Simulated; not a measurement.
Start of a relaxation of (InP)7/(MgSe)7 wurtzite (11-20) superlattice on InP (InP and MgSe held in this type, which need not be the stable form):

```xyz
56
Lattice="7.2856 0.0000 0.0000 0.0000 6.9016 0.0000 0.0000 0.0000 29.6129" Properties=species:S:1:pos:R:3 pbc="T T T"
In     0.0000     0.0000     0.0000
P      0.0000     2.5950     0.0000
In     4.8570     3.4508     0.0000
P      4.8570     6.0458     0.0000
In     3.6428     0.0000     2.1038
P      3.6428     2.5950     2.1038
In     1.2143     3.4508     2.1038
P      1.2143     6.0458     2.1038
In     0.0000     0.0000     4.2077
P      0.0000     2.5950     4.2077
In     4.8570     3.4508     4.2077
P      4.8570     6.0458     4.2077
In     3.6428     0.0000     6.3116
P      3.6428     2.5950     6.3116
In     1.2143     3.4508     6.3116
P      1.2143     6.0458     6.3116
In     0.0000     0.0000     8.4154
P      0.0000     2.5950     8.4154
In     4.8570     3.4508     8.4154
P      4.8570     6.0458     8.4154
In     3.6428     0.0000    10.5193
P      3.6428     2.5950    10.5193
In     1.2143     3.4508    10.5193
P      1.2143     6.0458    10.5193
In     0.0000     0.0000    12.6231
P      0.0000     2.5950    12.6231
In     4.8570     3.4508    12.6231
P      4.8570     6.0458    12.6231
Mg     3.6428     0.0000    14.7383
Se     3.6428     2.5950    14.7383
Mg     1.2143     3.4508    14.7383
Se     1.2143     6.0458    14.7383
Mg     0.0000     0.0000    16.8649
Se     0.0000     2.5950    16.8649
Mg     4.8570     3.4508    16.8649
Se     4.8570     6.0458    16.8649
Mg     3.6428     0.0000    18.9915
Se     3.6428     2.5950    18.9915
Mg     1.2143     3.4508    18.9915
Se     1.2143     6.0458    18.9915
Mg     0.0000     0.0000    21.1180
Se     0.0000     2.5950    21.1180
Mg     4.8570     3.4508    21.1180
Se     4.8570     6.0458    21.1180
Mg     3.6428     0.0000    23.2446
Se     3.6428     2.5950    23.2446
Mg     1.2143     3.4508    23.2446
Se     1.2143     6.0458    23.2446
Mg     0.0000     0.0000    25.3712
Se     0.0000     2.5950    25.3712
Mg     4.8570     3.4508    25.3712
Se     4.8570     6.0458    25.3712
Mg     3.6428     0.0000    27.4977
Se     3.6428     2.5950    27.4977
Mg     1.2143     3.4508    27.4977
Se     1.2143     6.0458    27.4977
```

These are PBE (plane waves to 420 eV, PAW) values and carry that method's errors. Spin–orbit coupling is left out. Its k-point mesh 4×4×1, Fermi–Dirac width 0.01 eV.

Held fixed: cell quantities a, b, angles; free forces relaxed under 0.02 eV/Å.

Task: What does it relax into, and how much energy is released?

Result: The energy falls by 0.417 eV, and the end has space group Pmc2_1, which the start had and the run cannot lower.

```xyz
56
Lattice="7.2856 0.0000 0.0000 0.0000 6.9016 0.0000 0.0000 0.0000 29.7393" Properties=species:S:1:pos:R:3 pbc="T T T"
In    -0.0836     0.0403     0.1362
P      0.0348     2.5913    -0.0191
In     4.9406     3.4911     0.1362
P      4.8222     6.0420    -0.0191
In     3.6633    -0.0316     2.1148
P      3.6284     2.5591     2.1356
In     1.1937     3.4192     2.1148
P      1.2287     6.0099     2.1356
In     0.0037    -0.0235     4.2364
P     -0.0020     2.5639     4.2343
In     4.8533     3.4273     4.2364
P      4.8590     6.0147     4.2343
In     3.6465    -0.0232     6.3385
P      3.6388     2.5630     6.3385
In     1.2105     3.4275     6.3385
P      1.2182     6.0138     6.3385
In     0.0037    -0.0235     8.4406
P     -0.0020     2.5639     8.4427
In     4.8533     3.4273     8.4406
P      4.8590     6.0147     8.4427
In     3.6633    -0.0316    10.5622
P      3.6284     2.5591    10.5414
In     1.1937     3.4192    10.5622
P      1.2287     6.0099    10.5414
In    -0.0836     0.0403    12.5408
P      0.0348     2.5913    12.6960
In     4.9406     3.4911    12.5408
P      4.8222     6.0420    12.6960
Mg     3.6563    -0.0058    14.7707
Se     3.6696     2.6103    14.7930
Mg     1.2007     3.4450    14.7707
Se     1.1874     6.0611    14.7930
Mg    -0.0186     0.0209    16.9350
Se     0.0289     2.6178    16.9383
Mg     4.8756     3.4717    16.9350
Se     4.8281     6.0686    16.9383
Mg     3.6362     0.0172    19.0737
Se     3.6650     2.6188    19.0669
Mg     1.2209     3.4679    19.0737
Se     1.1920     6.0696    19.0669
Mg    -0.0035     0.0151    21.2081
Se     0.0198     2.6173    21.2081
Mg     4.8605     3.4659    21.2081
Se     4.8372     6.0681    21.2081
Mg     3.6362     0.0172    23.3425
Se     3.6650     2.6188    23.3493
Mg     1.2209     3.4679    23.3425
Se     1.1920     6.0696    23.3493
Mg    -0.0186     0.0209    25.4813
Se     0.0289     2.6178    25.4779
Mg     4.8756     3.4717    25.4813
Se     4.8281     6.0686    25.4779
Mg     3.6563    -0.0058    27.6455
Se     3.6696     2.6103    27.6232
Mg     1.2007     3.4450    27.6455
Se     1.1874     6.0611    27.6232
```
